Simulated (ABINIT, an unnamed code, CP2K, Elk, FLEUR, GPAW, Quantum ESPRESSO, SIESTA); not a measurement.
# One structure in several programs: Li2O (Fm-3m, 3 atoms in the cell)

Self-consistent single point.

```
Li2O
1.0
    0.00000     2.28078     2.28078
    2.28078     0.00000     2.28078
    2.28078     2.28078     0.00000
Li O
2 1
Direct
  0.75000   0.75000   0.75000
  0.25000   0.25000   0.25000
  0.00000   0.00000   0.00000
```

All programs got the same cell, k-point mesh and kind of occupations (in the unnamed code's words: kpoints.mp_grid.grid = 6 6 6; scf.occupations.method = fermi_dirac; scf.occupations.width = 0.02 eV); potentials, basis and cutoffs are each program's usual ones.

```csv
code,model,pressure (GPa),gap on the mesh (eV),k-points,cutoff
FLEUR,"PBE, all-electron FLAPW (FLEUR), scalar-relativistic valence",–,5.088,16,Kmax 4.6 1/bohr
ABINIT,"PBE, norm-conserving pseudopotentials (PseudoDojo nc-sr-05 PBE standard)",3.40,5.082,16,1143 eV
Quantum ESPRESSO,"PBE, PseudoDojo standard norm-conserving (PBE) pseudopotentials",3.40,5.082,16,85 Ry
unnamed code,"PBE, PAW files",3.26,5.066,16,default
Elk,"PBE, all-electron FP-LAPW, Elk's shipped species files, APW+lo basis with extra local orbitals",–,5.060,16,rgkmax 7.5
SIESTA,"GGA PBE, numerical atomic orbitals TZP, PseudoDojo PBE standard norm-conserving potentials (rewritten from UPF to PSML)",2.68,5.183,132,grid 300 Ry
CP2K,"PBE, GPW, DZVP-MOLOPT-SR-GTH basis, GTH-PBE potentials (GTH_POTENTIALS)",4.29,5.287,112,grid 450 Ry
GPAW,"PBE, GPAW PAW datasets PBE (gpaw-data 1.0.1)",–,5.044,16,900 eV
```

A dash marks a value that a program does not give, or that is left out as unsure.

Gaps are read on the mesh.

The spread over the programs that give each value: pressure within 1.61 GPa; gap on the mesh within 0.243 eV.

The starting cell comes from a database of computed structures (which also holds hypothetical and non-ambient phases and stackings), without a prior relaxation at this level. Its lattice was rescaled by a random factor within 2.5 % of one. On the unnamed code's run: In the base run, with a pressure of about 4 GPa the cell is away from its equilibrium volume at this level.

Why do the programs differ, and what cannot be compared?

Differences of this kind can come from the potentials, where these differ, and from what each basis and cutoff leave unconverged. The valence holds different numbers of electrons (FLEUR 8, ABINIT 12, Quantum ESPRESSO 12, the unnamed code 12, SIESTA 12, CP2K 12, GPAW 8). The zero of total energies and Fermi levels follows the potentials and each program's conventions, so they are not compared here. SIESTA and CP2K use small atom-centred bases, whose incompleteness enters pressures, forces and empty levels differently from a plane-wave cutoff. FLEUR and Elk treat all electrons, but the usual bases taken here (sphere radii, linearisation, local orbitals, empty states) were not tested for convergence, so the values are no reference for the others. The unnamed code's pressure is given at a fixed set of plane waves, as the other plane-wave codes print theirs; with its correction for the finite basis it is 3.56 GPa (the shift of 0.30 GPa shows how far the cutoff is from converged). The pressure of GPAW is left out: its cutoff lies under the one at which its stress was checked. The programs reduce the same mesh by symmetry to different extents, which changes the work and not the result. In the gap, CP2K (by 0.213) lies more than 0.12 eV from the median of the plane-wave programs.

Keys are those of the unnamed code.
